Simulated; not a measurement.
Input and output of a self-consistent single point for YbSi2 (I4_1/amd, 6 atoms in the cell) (unnamed code).

Method of the run: PBEsol with spin-orbit coupling, PAW files made with PBE (plane waves; the unnamed code).

```yaml
crystal:
  lattice:
    - [-2.10866, 2.10866, 6.77742]
    - [2.10866, -2.10866, 6.77742]
    - [2.10866, 2.10866, -6.77742]
  atoms:
    - { symbol: Yb, position: [0.25000, 0.75000, 0.50000] }
    - { symbol: Yb, position: [0.50000, 0.50000, 0.00000] }
    - { symbol: Si, position: [0.08417, 0.08417, 0.00000] }
    - { symbol: Si, position: [0.83417, 0.33417, 0.50000] }
    - { symbol: Si, position: [0.66583, 0.16583, 0.50000] }
    - { symbol: Si, position: [0.91583, 0.91583, 0.00000] }
```

Reference input (self-consistent single point, DFT, PBEsol, plane waves, PAW files made with PBE): kpoints.mp_grid.grid = 7 7 7; hamiltonian.xc = pbesol; hamiltonian.pseudopotentials = {kind: paw} (the program's default PAW files); scf.occupations.method = gaussian; scf.occupations.width = 0.2 eV. This run's input differs from it in these lines:

Unnamed-code input:
```diff
@@ -16,3 +16,6 @@
   xc: pbesol
-  pseudopotentials: { paw: { folder: ./paw }, kind: paw }
+  pseudopotentials: { paw: { folder: ./paw }, kind: paw_fr }
+magnetization:
+  noncollinear: true
+  spin_orbit: true
 scf:
```

Output, abridged:

```
SCF iter   1: F=—  HF=-29874.932529 eV  |F-HF|=—  |Δ(HF+E_count)|=         —  Δρ=1.23e-1  dr2=1.81e1  dr2_m=0.00e0 (ungated)  ethr=3.10e-3  |M|=0.00e0 ∫|m|=0.00e0 μB  |m|>n=0.0e0 m-floor=0.0e0 τ_xc=0.0e0  β_m=0.30  ⟨swp⟩=9.6  Hψ=9922  notcnv=0
all-band conjugate gradients solve this SCF's bands
preconditioner: auto → Kerker (q_TF=auto, 2.455 Å⁻¹)
spin=Noncollinear: Kerker preconditioning applied to the charge; magnetization (m_x, m_y, m_z) channels mix plain (no charge-response kernel on spin).
   [... lines left out ...]
SCF iter  13: F=—  HF=-29874.019547 eV  |F-HF|=—  |Δ(HF+E_count)|=   1.63e-8  Δρ=2.56e-5  dr2=7.02e-7  dr2_m=0.00e0 (ungated)  ethr=1.29e-9  |M|=0.00e0 ∫|m|=0.00e0 μB  |m|>n=0.0e0 m-floor=0.0e0 τ_xc=0.0e0  β_m=0.88  ⟨swp⟩=1.3  Hψ=1612  notcnv=0  defer=160
SCF iter  14: F=-29874.019547 eV  HF=-29874.019547 eV  |F-HF|=1.05e-8  |Δ(HF+E_count)|=   3.28e-8  Δρ=3.37e-6  dr2=1.22e-8  dr2_m=0.00e0 (ungated)  ethr=1.56e-10  |M|=0.00e0 ∫|m|=0.00e0 μB  |m|>n=0.0e0 m-floor=0.0e0 τ_xc=0.0e0  ⟨swp⟩=17.1  Hψ=10354  notcnv=0
SCF 1 converged in 14 iterations: F = -29874.019547 eV  dr2 = 1.22e-8
Magnetization: |M| = 0.0000 μB,  M = (+0.0000, +0.0000, +0.0000) μB
Absolute magnetization: 0.0000 μB (∫|m|)
  site 0: m = (+0.0000, +0.0000, +0.0000) μB, |m| = 0.0000 μB  (R = 1.27 Å)
  site 1: m = (+0.0000, +0.0000, +0.0000) μB, |m| = 0.0000 μB  (R = 1.27 Å)
  site 2: m = (+0.0000, +0.0000, +0.0000) μB, |m| = 0.0000 μB  (R = 0.94 Å)
  site 3: m = (+0.0000, +0.0000, +0.0000) μB, |m| = 0.0000 μB  (R = 0.94 Å)
  site 4: m = (+0.0000, +0.0000, +0.0000) μB, |m| = 0.0000 μB  (R = 0.94 Å)
  site 5: m = (+0.0000, +0.0000, +0.0000) μB, |m| = 0.0000 μB  (R = 0.94 Å)
Free energy (F): -29874.019547 eV
Internal energy: -29873.930076 eV  (E = F + TS)
E sigma→0 (E₀):  -29873.974812 eV
Entropy (-TS):   -0.089471 eV (-14.912 meV/atom)
Fermi energy:    11.232740 eV
   [... lines left out ...]
  atom   6  Si     0.00000000     0.00000000    -0.29634450
--- Stress (GPa, compression-positive) ---
       -6.572049       0.000000       0.000000
        0.000000      -6.572049       0.000000
        0.000000       0.000000      -4.637648
  P = ⅓ Tr σ = -5.9272 GPa (-59.272 kbar)
  The stress holds the Pulay correction. Without it, at fixed plane waves, as pw.x and ABINIT print it: P = -5.9733 GPa
```

The run converged in 14 iterations. No starting moment was set, so the run was held non-magnetic: the zero moments are imposed, and no magnetic state was tried. Against the reference run the pressure goes from -5.62 to -5.93 GPa and the largest force goes from 0.271 to 0.296 eV/Å.

The starting cell comes from a database of computed structures (which also holds hypothetical and non-ambient phases and stackings), without a prior relaxation at this level. With a pressure of about -6 GPa the cell is away from its equilibrium volume at this level. The unnamed code's pressure includes its estimate of the finite-basis (Pulay) stress.

Cost on one core of a shared machine: roughly 2 min.
